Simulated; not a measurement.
A periodic model of liquid or glassy (it is in mid-quench) Hf₁₈O₃₉La₂: The frame is taken from the quench, at a set temperature of 2392 K (mean kinetic temperature of the ramp that ends there 2690 K), run with the CHGNet potential and a short-range wall. O atoms were pushed apart under 1.9 Å during the dynamics, to hinder bonds among them. The volume is set by the preparation, not predicted. It is a model cell: composition and starting density were chosen by hand, and all elements were melted together. The stretch lasted under a few ps.

```xyz
59
Lattice="9.2078 0.0000 0.0000 0.0000 9.2078 0.0000 0.0000 0.0000 9.2078" Properties=species:S:1:pos:R:3 pbc="T T T"
Hf     0.3987     2.8108     0.0025
Hf     7.9164     7.3989     3.1490
Hf     5.3463     5.4263     3.3688
Hf     2.1548     6.8622     8.0848
Hf     8.3024     8.7194     8.6807
Hf     3.8674     2.8883     4.7341
Hf     3.5353     0.9569     7.2069
Hf     7.8733     3.6750     3.5856
Hf     0.6984     0.5755     2.5598
Hf     6.5580     0.8186     5.1419
Hf     6.9441     5.4406     0.3545
Hf     6.6899     2.8919     7.4406
Hf     0.2334     8.5657     5.5279
Hf     3.4622     3.8360     0.4483
Hf     1.3607     4.1731     6.1112
Hf     4.5641     7.7805     0.5000
Hf     1.7296     5.6617     2.9852
Hf     3.8311     8.6933     3.8880
O      8.0966     8.6868     1.4113
O      2.6574     2.2476     8.5614
O      1.7133     4.1308     1.5625
O      7.6621     1.7478     8.9825
O      2.5567     0.8588     3.2518
O      8.4681     2.2345     2.4156
O      4.5041     4.5329     5.1446
O      5.3916     2.1308     6.2624
O      6.4032     4.8376     7.6832
O      9.0494     5.5569     3.0385
O      6.5645     7.6667     8.5375
O      2.5783     4.6677     8.1061
O      3.8800     7.5627     7.6239
O      2.0644     8.6393     6.3224
O      5.2348     3.0226     8.8265
O      7.8504     9.2043     6.6741
O      5.6151     1.3281     3.6610
O      6.8959     5.1849     4.5790
O      5.5913     7.3546     3.9885
O      8.4281     4.2728     0.7354
O      0.8977     7.8969     3.0190
O      8.3141     0.2453     3.9357
O      6.8785     6.2858     1.9152
O      4.0222     3.1004     2.6997
O      2.0338     5.8963     6.0606
O      0.7903     0.7339     0.4296
O      2.9107     6.8639     0.6170
O      8.6822     6.9759     5.1566
O      3.5944     6.7423     3.0282
O      2.2185     2.3427     5.6779
O      1.9004     3.9617     4.1804
O      0.3164     7.3780     8.6844
O      7.5153     2.6062     4.9557
O      0.0436     2.9941     7.3188
O      4.8370     8.9659     5.7468
O      5.1267     8.9042     1.9426
O      4.4037     0.8498     8.8141
O      5.0786     5.7591     0.6121
O      6.3820     3.9710     2.5911
La     6.1192     1.5641     1.5388
La     5.2557     6.5700     6.0612
```

These are PBE, scalar-relativistic without spin-orbit coupling (plane waves to 420 eV, PAW) values and carry that method's errors. Sampling: the zone centre alone; Fermi-Dirac width 0.1 eV; no spin polarisation.

Question: What static pressure (without the ions' kinetic part) does the frame have on this sampling and cutoff?

Answer: 10.58 GPa

Question: Give the forces on the atoms.

Answer: 
```
atom     Fx     Fy     Fz
----  -----  -----  -----
Hf1   -0.09  -1.11   2.12
Hf2    1.07  -1.23  -0.56
Hf3   -0.55  -1.58  -3.05
Hf4   -1.58  -2.82  -3.10
Hf5   -2.91   3.81   1.10
Hf6   -0.99  -2.79  -5.72
Hf7   -1.19  -0.73   0.42
Hf8    5.66   5.14  -3.22
Hf9   -1.89   2.20  -4.51
Hf10   2.40  -1.04   1.56
Hf11   2.02  -1.44  -6.86
Hf12   2.32   2.57   3.77
Hf13   0.30   2.05   0.31
Hf14   1.05  -1.21  -0.21
Hf15  -0.19  -2.44   1.71
Hf16   2.91  -0.13  -3.36
Hf17   0.66  -2.11  -1.50
Hf18   2.08  -0.78  -2.61
O19   -1.05  -0.73   3.65
O20   -1.96   1.81   0.51
O21    0.93   0.78  -0.82
O22    0.15   0.06  -1.98
O23    0.42  -0.49   0.91
O24    2.27  -1.86  -0.91
O25    0.55   3.45   0.35
O26   -3.50  -0.93  -0.82
O27    1.01   0.03  -2.61
O28   -1.16   0.13   0.50
O29   -0.45  -1.14   0.96
O30   -1.27   1.86  -0.95
O31    1.48   1.11   0.82
O32    0.00   0.92   0.48
O33    0.56   0.92   1.18
O34    0.89   0.42  -0.99
O35   -3.39  -0.19   0.53
O36   -0.69   1.98   0.96
O37    2.67   2.07   0.35
O38    0.64  -0.83  -1.26
O39    0.53  -1.61   1.18
O40   -0.25  -1.04   1.92
O41   -0.13   4.44   6.62
O42   -0.04   1.60  -0.30
O43    0.20   2.67  -0.10
O44    0.47   0.83   1.25
O45   -2.77  -0.16   2.16
O46   -1.04  -1.41  -0.09
O47   -1.57   0.22   1.63
O48    1.95  -1.71   2.76
O49   -0.62   2.30  -0.61
O50    2.31  -3.09  -1.30
O51   -0.92  -3.52   6.62
O52   -0.72   1.69  -1.38
O53   -1.45   0.64  -1.11
O54   -2.15  -1.61   2.36
O55    1.81  -4.30   1.42
O56   -4.40  -1.68   0.99
O57   -2.66  -1.61  -3.84
La58   0.58   2.41  -2.70
La59   1.70  -0.82   5.36
```
(forces in eV/Å)
